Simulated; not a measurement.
Given:

```
AgBr
1.0
    0.00000     2.92043     2.92043
    2.96073     0.00000     2.92043
    2.96073     2.92043     0.00000
Br Ag
1 1
Direct
  0.00000   0.00000   0.00000
  0.50000   0.50000   0.50000
```

No spin polarisation.

Computed with an electronic-structure code, PBE, PAW, cutoff 420 eV, without spin-orbit coupling. k-mesh 10×10×10 (Γ-centred); smearing 0.05 eV (Fermi–Dirac).

Question: Predict the gap character.

Answer: Indirect, N → Γ.

Question: What is the computed pressure (mean of the normal stresses, compression positive)?

Answer: -0.50 GPa.

Question: Predict the smallest direct gap.

Answer: 2.37 eV.

The cells carry an imposed strain or load. No phonon test of stability was made. The cell was made from AgBr in the rock salt structure (space group Fm-3m, No. 225) by this change: uniaxial strain ε_xx = +1.38 %.
